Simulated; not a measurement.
We consider PbI₂ (R-3m, No. 166), described by PBE-D3(BJ) (PAW).

Numerical settings: plane-wave cutoff 520 eV, 10×10×10 k mesh, Fermi–Dirac smearing 0.01 eV, scalar-relativistic PAW data made under PBE.

Computed at the level's own relaxed cell.

**Question.** Predict the lattice parameter a and lattice parameter c.

**Answer.** 
lattice parameter a: 4.556 Å
lattice parameter c: 21.151 Å

Spin–orbit coupling is not included; it can shift volumes and moduli of such heavy elements.

Computed values are for the static lattice.
